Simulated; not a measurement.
A geometry from early in the relaxation of the (111) surface of cubic BaZrO3 in its 1x1 cell (cut with top plane Zr, bottom plane Zr), relaxed from an ideal cut (the real face may reconstruct), outermost plane spacing 1.22 Å in the ideal cut (one of several cuts of this face), with 1 Zr a cell over the bulk's ratio, from a spin-polarised start.

Host crystal: cubic BaZrO3, with a band gap (PBE, scalar-relativistic without spin-orbit coupling).

```yaml
crystal:
  lattice:
    - [5.97826, 0.00000, 0.00000]
    - [-2.98913, 5.17733, 0.00000]
    - [0.00000, 0.00000, 28.50000]
  atoms:
    - { symbol: Zr, position: [0.66667, 0.33333, 0.28591] }
    - { symbol: Ba, position: [0.33333, 0.66667, 0.32873] }
    - { symbol: O, position: [0.33333, 0.16667, 0.32873] }
    - { symbol: O, position: [0.83333, 0.16667, 0.32873] }
    - { symbol: O, position: [0.83333, 0.66667, 0.32873] }
    - { symbol: Zr, position: [0.00000, 0.00000, 0.37155] }
    - { symbol: Ba, position: [0.66667, 0.33333, 0.41436] }
    - { symbol: O, position: [0.66667, 0.83333, 0.41436] }
    - { symbol: O, position: [0.16667, 0.83333, 0.41436] }
    - { symbol: O, position: [0.16667, 0.33333, 0.41436] }
    - { symbol: Zr, position: [0.33333, 0.66667, 0.45718] }
    - { symbol: Ba, position: [0.00000, 0.00000, 0.50000] }
    - { symbol: O, position: [0.00000, 0.50000, 0.50000] }
    - { symbol: O, position: [0.50000, 0.50000, 0.50000] }
    - { symbol: O, position: [0.50000, 0.00000, 0.50000] }
    - { symbol: Zr, position: [0.66667, 0.33333, 0.54282] }
    - { symbol: Ba, position: [0.33333, 0.66667, 0.58564] }
    - { symbol: O, position: [0.33333, 0.16667, 0.58564] }
    - { symbol: O, position: [0.83333, 0.16667, 0.58564] }
    - { symbol: O, position: [0.83333, 0.66667, 0.58564] }
    - { symbol: Zr, position: [0.00000, 0.00000, 0.62845] }
    - { symbol: Ba, position: [0.66667, 0.33333, 0.67127] }
    - { symbol: O, position: [0.66667, 0.83333, 0.67127] }
    - { symbol: O, position: [0.16667, 0.83333, 0.67127] }
    - { symbol: O, position: [0.16667, 0.33333, 0.67127] }
    - { symbol: Zr, position: [0.33333, 0.66667, 0.71409] }
```

Model: 26-atom slab, Ba5O15Zr6, 12.2 Å thick at the start, 5x5x1 mesh, Fermi-Dirac 0.025 eV, dipole correction, one frame; held to the start's symmetry, so lower structures may exist; spin-polarised from one start with parallel moments (other orders not tried), no spin-orbit, no U.

Question: Which of the free atoms feel forces over three tenths of the largest in PBE, and what are they?

Answer: 

```json
[
 {"atom": "Zr1", "Fx (eV/Å)": "0.00", "Fy": "0.00", "Fz": "3.54"},
 {"atom": "Zr26", "Fx (eV/Å)": "0.00", "Fy": "0.00", "Fz": "-3.54"},
 {"atom": "O3", "Fx (eV/Å)": "1.26", "Fy": "0.73", "Fz": "-1.20"},
 {"atom": "O4", "Fx (eV/Å)": "-1.26", "Fy": "0.73", "Fz": "-1.20"},
 {"atom": "O5", "Fx (eV/Å)": "0.00", "Fy": "-1.46", "Fz": "-1.20"},
 {"atom": "O23", "Fx (eV/Å)": "-1.26", "Fy": "-0.73", "Fz": "1.20"},
 {"atom": "O24", "Fx (eV/Å)": "1.26", "Fy": "-0.73", "Fz": "1.20"},
 {"atom": "O25", "Fx (eV/Å)": "0.00", "Fy": "1.46", "Fz": "1.20"}
]
```
